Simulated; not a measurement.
## By hand: energy of the reaction between neutral defects in AlN (wurtzite, P6₃mc)

Subject: the energy of the reaction between neutral defects in AlN (wurtzite, P6₃mc). Reaction: cell B + 1/2 N2 (gas) → cell A. A negative value means that the right-hand side lies lower.

A: a supercell of 72 sites of AlN (wurtzite, P6₃mc) with Zr off the lattice sites (6 N at 2.31–2.56 Å and 6 Al at 2.49–2.62 Å); spin state with PBE: run without spin.

B: a supercell of 72 sites of AlN (wurtzite, P6₃mc) with one empty Al site; Zr on a N site next to it (3 N at 2.63 Å); Al off the lattice sites (4 N at 1.82–1.88 Å); the closest two of these centres are 1.1 Å apart, the farthest 2.3 Å; an odd number of electrons; spin state with PBE: net moment 1.0 μB a cell.

The program with PAW potentials; structures come from PBE relaxations, nuclei static, no net charge. The program runs with its default PAW set. Other levels take these structures. The lattices are those relaxed with PBE, so at other levels the solids can be strained. Larger cells are relaxed from a start prepared with the learned potential CHGNet, on a coarser mesh till forces fall under 0.03 eV/Å, which some starts already meet. A dispersion term (D3(BJ), or D4 for r2SCAN) was computed beside these levels and is taken off wherever the name lacks it. Cell A was run only without spin, so a magnetic state, which may lie lower, wasn't tried. The spin state of cell B is the one reached from its starting moments, not a proven ground state. Cell A has symmetry P3m1 within 0.02 Å and got no random move, so less symmetric positions, which may lie lower, weren't tried. Cell B has symmetry P3m1 within 0.02 Å and got no random move, so less symmetric positions, which may lie lower, weren't tried.

Total energies of the cells in eV, at zero smearing width. They compare only within one column; the weights balance every element.

| cell | atoms | weight | r2SCAN |
|---|---|---|---|
| A: AlN:Zr_i | 73 | +1 | -37609.10424 |
| B: AlN:Al_i + V_Al + Zr_N | 72 | −1 | -37221.23409 |
| N2 (gas) | 2 | −1/2 | -769.61785 |

r2SCAN: (-37609.10424) − (-37221.23409) − 1/2 × (-769.61785) = -3.061 eV.

What follows from the r2SCAN value: Per mole of the reaction as written, -3.061 eV × 96.485 = -295.3 kJ.
